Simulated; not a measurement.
The parent structure is BAs in the zinc blende structure (space group F-43m, No. 216; a = 4.7839 Å).

The other end (x = 1) is BP in the zinc blende structure (space group F-43m, No. 216): 11.67 Å³/atom, gap 1.41 eV.

All numbers come from an electronic-structure code, r2SCAN, PAW, cutoff 500 eV, spin-orbit coupling left out.

Before the change:

The shortest interatomic distance comes out as 2.071 Å and the valence-band top at Γ is 0.00, 0.00, 0.00 eV.

One thing is altered: a fraction x = 0.5 of the As sites is given to P, ordered in a cell of 8 atoms (starting symmetry Cm) and fully relaxed.

Starting cell:

```
CELL_PARAMETERS angstrom
      0.00000    -2.33174    -2.33174
     -2.33174    -2.33174     4.66348
     -4.66348     2.33174    -2.33174
ATOMIC_POSITIONS crystal
  P  0.31250 0.62500 0.43750
  As 0.81250 0.62500 0.93750
  P  0.06250 0.12500 0.68750
  As 0.56250 0.12500 0.18750
  B  0.00000 0.00000 0.00000
  B  0.50000 0.00000 0.50000
  B  0.75000 0.50000 0.25000
  B  0.25000 0.50000 0.75000
```

### Question
Predict the new deviation of the volume from the linear, shortest interatomic distance, valence-band top at Γ and gap character.

### Answer
The deviation of the volume from the linear (Vegard-type) interpolation comes out as -0.3 %; the shortest interatomic distance shrinks by 0.118 Å, from 2.071 Å to 1.953 Å; the valence-band top at Γ (three highest levels, from the VBM) goes from 0.00, 0.00, 0.00 eV to 0.00, -0.10, -0.10 eV; the gap character (in this cell's own zone, which can be folded) amounts to indirect, with the valence-band top at Γ and the conduction-band bottom away from Γ.

These are small ordered cells, not random alloys; other orderings at the same x differ. Whether these cells are dynamically stable was not tested. k-point labels follow each cell's own Brillouin zone.
